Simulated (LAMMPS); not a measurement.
MD of ZnO at zero pressure, 432 atoms, as a liquid; each row is its own run. The viscosities carry statistical errors of 0.6, 1.7 and 0.7 mPa s, from the top row down.

Computed with classical MD, Buckingham potential of Lewis and Catlow, J. Phys. C 18, 1149 (1985), first set, used with rigid ions (no shells), PPPM sums, short-range terms cut at 10 Å, modified for these runs by an r^-4 repulsive force inside the short-range force's maximum; code LAMMPS.

| T (K) | viscosity (mPa s) |
|---|---|
| 2810 | 7.40 |
| 2920 | 6.96 |
| 3600 | 3.80 |

### Question
Fit an Arrhenius law, ln y = a + b / x, to these rows (x is the first column, y the second) and predict the run at x = 3150.

### Answer
Least squares gives a = -1.1026 and b = 8795. The slope times kB gives an activation energy of 0.76 eV. At x = 3150 the fit predicts 5.42 mPa s. The run itself gave 6.3 ± 1.1 mPa s, so the fit is 14 % low, within the run's error.

Caution: the potential ionic pair potential lewis1985a is fitted to static crystal properties with a polarisable anion, which is rigid here.

Caution: at ambient pressure real ZnO sublimes or decomposes before or as it melts, so this liquid is the model's.

Caution: a run this short can hold a crystal over, or a liquid under, the potential's own melting point, which these runs don't give.
